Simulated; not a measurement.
Start of a relaxation of MoSe2 on TaS2 (TaS2 trigonal-prismatic (1H); MoSe2 trigonal-prismatic (1H); facing atoms over hollows or bridges; layers strained to one cell):

```yaml
crystal:
  lattice:
    - [3.31285, 0.00000, 0.00000]
    - [-1.65642, 2.86901, 0.00000]
    - [0.00000, 0.00000, 27.58000]
  atoms:
    - { symbol: S, position: [0.66667, 0.33333, 0.32632] }
    - { symbol: Ta, position: [0.33333, 0.66667, 0.38325] }
    - { symbol: S, position: [0.66667, 0.33333, 0.44017] }
    - { symbol: Se, position: [0.00000, 0.00000, 0.55257] }
    - { symbol: Mo, position: [0.33333, 0.66667, 0.61313] }
    - { symbol: Se, position: [0.00000, 0.00000, 0.67368] }
```

Method: PBE (plane waves to 420 eV, PAW). No spin–orbit coupling; the runs are not spin-polarised. Its k-point mesh 15×15×1, Fermi–Dirac width 0.05 eV. A dipole correction is on.

Without a dispersion term the force test is met over a range of spacings. Held fixed: the whole cell; free forces relaxed under 0.012 eV/Å.

Problem. What does it relax into, and how much energy is released?

Solution. The energy falls by 0.029 eV, and the end has space group P3m1, which the start had and the run cannot lower; the largest move of an atom within the cell is 0.411 Å (Se6).

```yaml
crystal:
  lattice:
    - [3.31285, 0.00000, 0.00000]
    - [-1.65642, 2.86901, 0.00000]
    - [0.00000, 0.00000, 27.58000]
  atoms:
    - { symbol: S, position: [0.66667, 0.33333, 0.31144] }
    - { symbol: Ta, position: [0.33333, 0.66667, 0.36840] }
    - { symbol: S, position: [0.66667, 0.33333, 0.42538] }
    - { symbol: Se, position: [0.00000, 0.00000, 0.56733] }
    - { symbol: Mo, position: [0.33333, 0.66667, 0.62797] }
    - { symbol: Se, position: [0.00000, 0.00000, 0.68860] }
```
